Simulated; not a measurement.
Start from a 12-atom supercell of TiS2 in the CdI2 type structure (space group P-3m1, No. 164; a = 3.361 Å, c = 5.522 Å; layered, stacked along the Cartesian z axis) at its relaxed geometry.

(Cell as relaxed with PBE-D3(BJ).)

Levels (PAW): PBE-D3(BJ) (420 eV, no spin-orbit coupling); r2SCAN+rVV10 (500 eV, spin-orbit coupling left out).

Each level relaxes its own structure.

It is then changed as follows: a neutral Sc on a Ti site (arrangement B), atoms relaxed at fixed cell, starting from a slightly rattled geometry.

```tsv
quantity	PBE-D3(BJ)	r2SCAN+rVV10
pressure	2.2 GPa	…
largest displacement of a host atom from its site in the perfect cell	0.08 Å	…
```

### Question
What does r2SCAN+rVV10 give?

### Answer

- pressure, r2SCAN+rVV10: 1.7 GPa
- largest displacement of a host atom from its site in the perfect cell, r2SCAN+rVV10: 0.09 Å

PBE-D3(BJ)'s pressure lies 0.5 GPa above r2SCAN+rVV10's. Neither level is exact; r2SCAN+rVV10 is the comparison here, not a measurement.

The magnetic state is the one reached from the starting moments; the real material's order can differ, and small cells can't hold many antiferromagnetic ones. In so small a cell the defect repeats every few ångströms: this is an ordered compound, not a dilute defect. Starting moments died away, wholly or in part, for Sc on a Ti site; another magnetic solution may exist. Spin-polarised in the final run: r2SCAN+rVV10 Sc on a Ti site; the other runs are not.
